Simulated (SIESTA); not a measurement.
Input and output of a self-consistent single point for zincblende AlN, not the stable wurtzite phase (R3m with one atom displaced, 2 atoms in the cell) (SIESTA).

Method: SIESTA 5.4.2 with GGA PBEsol, numerical atomic orbitals DZP, PseudoDojo PBEsol standard norm-conserving potentials (rewritten from UPF to PSML).

The change in words: lattice scaled by 0.98. Reference geometry:
```
AlN
1.0
    0.00000     2.20095     2.20095
    2.20095     0.00000     2.20095
    2.20095     2.20095     0.00000
Al N
1 1
Direct
  0.00656   0.00656   0.00656
  0.25000   0.25000   0.25000
```

Reference input (self-consistent single point, DFT, GGA PBEsol, numerical atomic orbitals DZP, PseudoDojo PBEsol standard norm-conserving potentials (rewritten from UPF to PSML)): XC.functional = GGA; XC.authors = PBEsol; potentials = PseudoDojo PBEsol standard; PAO.BasisSize = DZP; PAO.EnergyShift = 0.01 Ry; MeshCutoff = 300 Ry; kgrid.MonkhorstPack = 7 7 7; OccupationFunction = FD; ElectronicTemperature = 50 meV; MaxSCFIterations = 150; SCF.Mixer.Method = Broyden; SCF.Mixer.Weight = 0.2. This run's input differs from it in these lines:

```diff
@@ -12,5 +12,5 @@
 %block LatticeVectors
-     0.000000000    4.159192714    4.159192714
-     4.159192714    0.000000000    4.159192714
-     4.159192714    4.159192714    0.000000000
+     0.000000000    4.076008860    4.076008860
+     4.076008860    0.000000000    4.076008860
+     4.076008860    4.076008860    0.000000000
 %endblock LatticeVectors
@@ -18,4 +18,4 @@
 %block AtomicCoordinatesAndAtomicSpecies
-     0.054551972    0.054551972    0.054551972  1
-     2.079596357    2.079596357    2.079596357  2
+     0.053460932    0.053460932    0.053460932  1
+     2.038004430    2.038004430    2.038004430  2
 %endblock AtomicCoordinatesAndAtomicSpecies
```

Log, with long lists cut:

```
        iscf     Eharris(eV)        E_KS(eV)     FreeEng(eV)     dDmax    Ef(eV) dHmax(eV)
   scf:    1     -337.457449     -344.906973     -344.906973  1.598396 -6.938742  7.452607
   scf:    2     -347.514522     -346.369507     -346.369507  0.054011 -6.262111  3.605804
   scf:    3     -346.963970     -346.809722     -346.809722  0.052987 -5.659544  0.065468
   scf:    4     -346.810545     -346.810157     -346.810157  0.004670 -5.656599  0.056101
   scf:    5     -346.810841     -346.810518     -346.810518  0.012197 -5.634842  0.004635
   [... 3 lines left out ...]
   scf:    9     -346.810524     -346.810524     -346.810524  0.000062 -5.633527  0.000234
   scf:   10     -346.810524     -346.810524     -346.810524  0.000024 -5.633547  0.000184
   scf:   11     -346.810524     -346.810524     -346.810524  0.000014 -5.633565  0.000148
   scf:   12     -346.810524     -346.810524     -346.810524  0.000007 -5.633584  0.000119
SCF Convergence by DM+H criterion
max |DM_out - DM_in|         :     0.0000074793
max |H_out - H_in|      (eV) :     0.0001192866
SCF cycle converged after 12 iterations

Using DM_out to compute the final energy and forces

siesta: E_KS(eV) =             -346.8105

siesta: E_KS - E_eggbox =      -346.8105

siesta: Atomic forces (eV/Ang):
     1   -0.535484   -0.535484   -0.535484
     2    0.535802    0.535802    0.535802
   Tot    0.000318    0.000318    0.000318
   Max    0.535802
   Res    0.535643    sqrt( Sum f_i^2 / 3N )
   Max    0.535802    constrained

Stress tensor Voigt[x,y,z,yz,xz,xy] (kbar):     -121.91     -121.91     -121.91      -31.73      -31.73      -31.73
(Free)E + p*V (eV/cell)     -345.2834
Target enthalpy (eV/cell)     -346.8105

siesta: Program's energy decomposition (eV):
siesta: FreeEng =      -346.810524

   [... lines left out ...]
siesta: Cell volume =         20.069602 Ang**3
siesta:         121.91252271         77.00605974  kBar
   [... lines left out ...]
               2s      2s      2py     2pz     2px     2py     2pz     2px
               3Pdxy   3Pdyz   3Pdz2   3Pdxz   3Pdx2-y2
   2  5.051   1.247   0.174   0.779   0.779   0.779   0.426   0.426   0.426
              0.003   0.003   0.004   0.003   0.004

mulliken: Qtot =        8.000

Mulliken Atomic Populations:
Atom #   charge [q] valence [e]  Species
     1     0.050735    2.949265  Al
     2    -0.050735    5.050735  N
 Total     0.000000
```

The run converged in 12 iterations. Against the reference run the free energy goes up by 20.7 meV/atom, the pressure goes from -0.97 to 12.19 GPa, the largest force goes from 0.796 to 0.928 eV/Å and the gap on the mesh goes from 3.399 to 3.443 eV.

The starting cell has typed, rounded lattice constants, without a prior relaxation at this level. Its lattice was rescaled by up to half a per cent. One atom was moved a little off its site on purpose. For this run, on top of that: lattice scaled by 0.98. Values carry the incompleteness of an atom-centred basis. With a pressure of about 12 GPa the cell is away from its equilibrium volume at this level. Another mesh or the band path of this cell gives a smaller gap, so this value is not converged in the mesh.

Cost on one core of a shared machine: roughly 30 s.
